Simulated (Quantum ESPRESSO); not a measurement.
# A self-consistent single point of TaAs (I4_1md, 4 atoms in the cell) with Quantum ESPRESSO

Method: PBE, GBRV 1.5 ultrasoft (PBE) pseudopotentials (plane waves; Quantum ESPRESSO).

Input:

```fortran
&CONTROL
 calculation = 'scf',
 prefix = 'taas',
 outdir = './out',
 pseudo_dir = './',
 tprnfor = .true.,
 tstress = .true.,
/
&SYSTEM
 ibrav = 7,
 A = 3.4811660000,
 C = 11.8638020000,
 nat = 4,
 ntyp = 2,
 ecutwfc = 40,
 ecutrho = 320,
 occupations = 'smearing',
 smearing = 'methfessel-paxton',
 degauss = 0.0073499,
/
&ELECTRONS
 conv_thr = 1.0d-9,
/
ATOMIC_SPECIES
Ta   180.9479  ta_pbe_v1.uspp.F.UPF
As    74.9216  as_pbe_v1.uspp.F.UPF
ATOMIC_POSITIONS {angstrom}
Ta    0.0000000000    1.7405830000    5.9315450859
Ta    0.0000000000    0.0000000000    8.8974955859
As    0.0000000000    1.7405830000    0.9803059593
As    0.0000000000    0.0000000000    3.9462564593
K_POINTS {automatic}
9 9 9  0 0 0
```

Output, abridged:

```
     G-vector sticks info
     --------------------
     sticks:   dense  smooth     PW     G-vecs:    dense   smooth      PW
     Sum        1965     975    317                46983    16561    3073

     bravais-lattice index     =            7
     lattice parameter (alat)  =       6.5785  a.u.
     unit-cell volume          =     485.1097 (a.u.)^3
     number of atoms/cell      =            4
     number of atomic types    =            2
     number of electrons       =        36.00
     number of Kohn-Sham states=           22
     kinetic-energy cutoff     =      40.0000  Ry
     charge density cutoff     =     320.0000  Ry
     scf convergence threshold =      1.0E-09
     mixing beta               =       0.7000
     number of iterations used =            8  plain     mixing
     Exchange-correlation= SLA  PW   PBE  PBE
                           (   1   4   3   4   0   0   0)

     crystal axes: (cart. coord. in units of alat)
               a(1) = (   0.500000  -0.500000   1.703998 )
               a(2) = (   0.500000   0.500000   1.703998 )
               a(3) = (  -0.500000  -0.500000   1.703998 )

     reciprocal axes: (cart. coord. in units 2 pi/alat)
               b(1) = (  1.000000 -1.000000  0.000000 )
               b(2) = (  0.000000  1.000000  0.293428 )
               b(3) = ( -1.000000  0.000000  0.293428 )

     ./ta_pbe_v1.uspp.F.UPF
     Pseudo is Ultrasoft + core correction, Zval = 13.0
     Using radial grid of  921 points,  7 beta functions with:
     Q(r) pseudized with  6 coefficients,  rinner =    1.300   1.300   1.300
                                                       1.300   1.300   1.300
                                                       1.300

     ./as_pbe_v1.uspp.F.UPF
     Pseudo is Ultrasoft + core correction, Zval =  5.0
     Using radial grid of  875 points,  6 beta functions with:
     Q(r) pseudized with  8 coefficients,  rinner =    1.300   1.300   1.300
                                                       1.300   1.300

     atomic species   valence    mass     pseudopotential
     Ta               13.00   180.94790     Ta( 1.00)
     As                5.00    74.92160     As( 1.00)

      8 Sym. Ops. (no inversion) found ( 4 have fractional translation)

   Cartesian axes

     site n.     atom                  positions (alat units)
         1        Ta     tau(   1) = (   0.0000000   0.5000000   1.7038961  )
         2        Ta     tau(   2) = (   0.0000000   0.0000000   2.5558952  )
         3        As     tau(   3) = (   0.0000000   0.5000000   0.2816028  )
         4        As     tau(   4) = (   0.0000000   0.0000000   1.1336019  )

     number of k points=    75  Methfessel-Paxton smearing, width (Ry)=  0.0073
                       cart. coord. in units 2pi/alat
        k(    1) = (   0.0000000   0.0000000   0.0000000), wk =   0.0027435
        k(    2) = (  -0.1111111   0.0000000   0.0326031), wk =   0.0219479
        k(    3) = (  -0.2222222   0.0000000   0.0652061), wk =   0.0219479
   [... 72 lines left out ...]

     Dense  grid:    46983 G-vectors     FFT dimensions: (  72,  72,  72)

     Smooth grid:    16561 G-vectors     FFT dimensions: (  50,  60,  60)

     Initial potential from superposition of free atoms

     starting charge      35.9973, renormalised to      36.0000

     negative rho (up, down):  1.897E-01 0.000E+00

     Self-consistent Calculation

     iteration #  1     ecut=    40.00 Ry     beta= 0.70
     Davidson diagonalization with overlap
     ethr =  1.00E-02,  avg # of iterations =  2.0

     Threshold (ethr) on eigenvalues was too large:
     Diagonalizing with lowered threshold

     Davidson diagonalization with overlap
     ethr =  2.39E-04,  avg # of iterations =  2.1

     negative rho (up, down):  1.949E-01 0.000E+00

     total energy              =    -364.42524277 Ry
     estimated scf accuracy    <       0.09270497 Ry

     iteration #  2     ecut=    40.00 Ry     beta= 0.70
     Davidson diagonalization with overlap
     ethr =  2.58E-04,  avg # of iterations =  3.0

     negative rho (up, down):  1.966E-01 0.000E+00

     total energy              =    -364.44481242 Ry
     estimated scf accuracy    <       0.05534082 Ry

     iteration #  3     ecut=    40.00 Ry     beta= 0.70
     Davidson diagonalization with overlap
     ethr =  1.54E-04,  avg # of iterations =  2.3

     negative rho (up, down):  1.980E-01 0.000E+00

     total energy              =    -364.45656224 Ry
     estimated scf accuracy    <       0.00058783 Ry

   [... 4 blocks of this kind left out ...]

     iteration #  8     ecut=    40.00 Ry     beta= 0.70
     Davidson diagonalization with overlap
     ethr =  3.90E-11,  avg # of iterations =  9.9

     negative rho (up, down):  1.983E-01 0.000E+00

     total energy              =    -364.45709117 Ry
     estimated scf accuracy    <       0.00000004 Ry

     iteration #  9     ecut=    40.00 Ry     beta= 0.70
     Davidson diagonalization with overlap
     ethr =  3.90E-11,  avg # of iterations =  3.1

     negative rho (up, down):  1.984E-01 0.000E+00

     End of self-consistent calculation

          k = 0.0000 0.0000 0.0000 (  2075 PWs)   bands (ev):

   -53.9636 -53.9552 -20.4959 -20.4706 -20.4706 -20.3348 -20.3348 -20.2913
     0.7495   3.1309   7.7200  11.5233  12.1218  12.1218  12.2954  12.6847
    12.9397  12.9397  15.4256  16.0768  16.7754  17.5118

          k =-0.1111 0.0000 0.0326 (  2085 PWs)   bands (ev):

   -53.9630 -53.9550 -20.4974 -20.4803 -20.4691 -20.3507 -20.3330 -20.2929
     0.9193   3.1638   7.8576  11.1327  11.6341  12.0082  12.3506  12.6041
    12.8839  13.2441  15.2227  15.8223  16.6760  17.0821

   [... 73 blocks of this kind left out ...]

     the Fermi energy is    14.5485 ev

!    total energy              =    -364.45709118 Ry
     estimated scf accuracy    <          4.2E-11 Ry
     smearing contrib. (-TS)   =      -0.00000980 Ry
     internal energy E=F+TS    =    -364.45708137 Ry

     The total energy is F=E-TS. E is the sum of the following terms:
     one-electron contribution =     -49.62674546 Ry
     hartree contribution      =      40.61545504 Ry
     xc contribution           =    -147.83148741 Ry
     ewald contribution        =    -207.61430354 Ry

     convergence has been achieved in   9 iterations

     negative rho (up, down):  1.984E-01 0.000E+00

     Forces acting on atoms (cartesian axes, Ry/au):

     atom    1 type  1   force =     0.00000000    0.00000000    0.00020368
     atom    2 type  1   force =     0.00000000    0.00000000    0.00020368
     atom    3 type  2   force =     0.00000000    0.00000000   -0.00020368
     atom    4 type  2   force =     0.00000000   -0.00000000   -0.00020368

     Total force =     0.000407     Total SCF correction =     0.000001

     negative rho (up, down):  1.984E-01 0.000E+00
          total   stress  (Ry/bohr**3)                   (kbar)     P=      -38.44
  -0.00025597   0.00000000   0.00000000          -37.65        0.00        0.00
   0.00000000  -0.00025597  -0.00000000            0.00      -37.65       -0.00
   0.00000000   0.00000000  -0.00027209            0.00        0.00      -40.03

   JOB DONE.
```

The run converged in 9 iterations.

The starting cell comes from a database of computed structures (which also holds hypothetical and non-ambient phases and stackings), without a prior relaxation at this level. Its lattice was rescaled by a random factor within 2.5 % of one. Spin polarisation is off. With a pressure of about -4 GPa the cell is away from its equilibrium volume at this level.

Cost on one core of a shared machine: roughly 3 min.
